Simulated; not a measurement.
Base system: Si in the diamond structure (space group Fd-3m, No. 227).

```
Si
1.0
    0.00000     2.71688     2.71688
    2.71688     0.00000     2.71688
    2.71688     2.71688     0.00000
Si
2
Direct
  0.00000   0.00000   0.00000
  0.25000   0.25000   0.25000
```

Cartesian axes are those of the cell as printed.

All numbers come from PBEsol, no spin-orbit coupling.

For the base:

```
Quantity                         Value
-----------------------------  -------
Shortest interatomic distance  2.353 Å
```

It is then changed as follows: uniaxial strain ε_zz = −1.00 %, all other strain components held at zero, atoms relaxed at fixed cell.

Question: How does this affect the stress, energy relative to the base and shortest interatomic distance?

Answer: The stress (xx, yy, zz, yz, xz, xy; compression positive) comes out as (0.64, 0.64, 1.57, 0.00, 0.00, 0.00) GPa; the energy goes up by 1.0 meV/atom; the shortest interatomic distance shrinks by 0.008 Å (2.353 Å → 2.345 Å).

No phonon test of stability was made.
